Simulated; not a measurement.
CaSe: response to strain

Start from CaSe in the rock salt structure (space group Fm-3m, No. 225).

```cif
data_Ca4Se4
_chemical_formula_sum 'Ca4 Se4'
_space_group_name_H-M_alt 'Fm-3m'
_space_group_IT_number 225
_space_group_name_Hall '-F 4 2 3'
_cell_length_a 5.86850
_cell_length_b 5.86850
_cell_length_c 5.86850
_cell_angle_alpha 90.000
_cell_angle_beta 90.000
_cell_angle_gamma 90.000
loop_
_atom_site_label
_atom_site_type_symbol
_atom_site_symmetry_multiplicity
_atom_site_Wyckoff_symbol
_atom_site_fract_x
_atom_site_fract_y
_atom_site_fract_z
_atom_site_occupancy
Ca1 Ca 4 a 0.00000 0.00000 0.00000 1
Se1 Se 4 b 0.50000 0.50000 0.50000 1
```
(The calculation used a cell of 2 atoms; values per cell refer to that cell.)

Strains are applied to the cell and any free atomic positions relax.

Calculations: DFT with PBEsol, PAW potentials and a 420 eV plane-wave cutoff, no spin-orbit coupling.

Notes on the quantities. hole mass: degenerate bands, along [100].

```json
[
 {"case": "base", "shortest interatomic distance": "2.934 Å", "smallest direct gap": "2.85 eV", "electron mass": "1.4 mₑ along k, 0.27 mₑ across (at X)", "hole mass": "0.17, 0.91, 0.91 mₑ (at Γ)", "band gap": "1.88 eV"},
 {"case": "isotropic strain −3.00 %", "shortest interatomic distance": "2.846 Å", "smallest direct gap": "2.67 eV", "electron mass": "1.4 mₑ along k, 0.24 mₑ across (at X)", "hole mass": "0.16, 0.81, 0.81 mₑ (at Γ)", "band gap": "1.61 eV"},
 {"case": "isotropic strain −2.50 %", "shortest interatomic distance": "2.861 Å", "smallest direct gap": "2.70 eV", "electron mass": "1.4 mₑ along k, 0.25 mₑ across (at X)", "hole mass": "0.16, 0.83, 0.83 mₑ (at Γ)", "band gap": "1.66 eV"},
 {"case": "isotropic strain −2.00 %", "shortest interatomic distance": "2.876 Å", "smallest direct gap": "2.73 eV", "electron mass": "1.4 mₑ along k, 0.25 mₑ across (at X)", "hole mass": "0.17, 0.84, 0.84 mₑ (at Γ)", "band gap": "1.71 eV"},
 {"case": "isotropic strain −1.50 %", "shortest interatomic distance": "2.890 Å", "smallest direct gap": "___", "electron mass": "___", "hole mass": "___", "band gap": "___"},
 {"case": "isotropic strain −0.50 %", "shortest interatomic distance": "2.920 Å", "smallest direct gap": "2.82 eV", "electron mass": "1.4 mₑ along k, 0.27 mₑ across (at X)", "hole mass": "0.17, 0.89, 0.89 mₑ (at Γ)", "band gap": "1.84 eV"},
 {"case": "isotropic strain +0.50 %", "shortest interatomic distance": "2.949 Å", "smallest direct gap": "2.87 eV", "electron mass": "1.4 mₑ along k, 0.28 mₑ across (at X)", "hole mass": "0.17, 0.93, 0.93 mₑ (at Γ)", "band gap": "1.92 eV"},
 {"case": "isotropic strain +1.00 %", "shortest interatomic distance": "2.964 Å", "smallest direct gap": "2.89 eV", "electron mass": "1.4 mₑ along k, 0.28 mₑ across (at X)", "hole mass": "0.17, 0.94, 0.94 mₑ (at Γ)", "band gap": "1.95 eV"},
 {"case": "isotropic strain +2.00 %", "shortest interatomic distance": "2.993 Å", "smallest direct gap": "2.93 eV", "electron mass": "1.4 mₑ along k, 0.29 mₑ across (at X)", "hole mass": "0.17, 0.98, 0.98 mₑ (at Γ)", "band gap": "2.02 eV"},
 {"case": "isotropic strain +3.00 %", "shortest interatomic distance": "3.022 Å", "smallest direct gap": "2.85 eV", "electron mass": "1.4 mₑ along k, 0.30 mₑ across (at X)", "hole mass": "0.18, 1.0, 1.0 mₑ (at Γ)", "band gap": "2.08 eV"}
]
```

Question: Complete the table.

Answer: 
- isotropic strain −1.50 %, smallest direct gap: 2.77 eV
- isotropic strain −1.50 %, electron mass: 1.4 mₑ along k, 0.26 mₑ across (at X)
- isotropic strain −1.50 %, hole mass: 0.17, 0.86, 0.86 mₑ (at Γ)
- isotropic strain −1.50 %, band gap: 1.75 eV

Masses are band curvatures over ±0.01 Å⁻¹ around the edge. Along k means along the line from Γ to the band edge. No phonon test of stability was made.
